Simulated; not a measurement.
For Nb₂O₅ (C2/c, No. 15, 14 atoms in the cell; start mp-604), PBEsol (plane waves, PAW) gives:

```
Item                        Result
------------------  --------------
volume per atom      12.00 Å³/atom
formation enthalpy  -2.703 eV/atom
```

Task: What does r²SCAN-D4 (plane waves, PAW) give for the same quantities?

Result: 
- equilibrium volume per atom: 11.96 Å³/atom (drops by 0.3 %)
- formation enthalpy: -2.935 eV/atom (moves by -0.232 eV/atom)

Changes are worked out from the printed values.

Unless a cell is named, each level is at its own relaxed cell (PBEsol 12.00, r²SCAN-D4 11.96 Å³/atom).

Caveats: the relaxation could not lower the start's symmetry, so the cell can be a saddle point above a distorted one (PBEsol, r²SCAN-D4). The program's density-functional and Hartree–Fock values are scalar-relativistic unless marked +SOC, with PAW data made under PBE.

A start named mp-… is a Materials Project structure, which need not be a measured phase.

The program is a code for electronic structure.
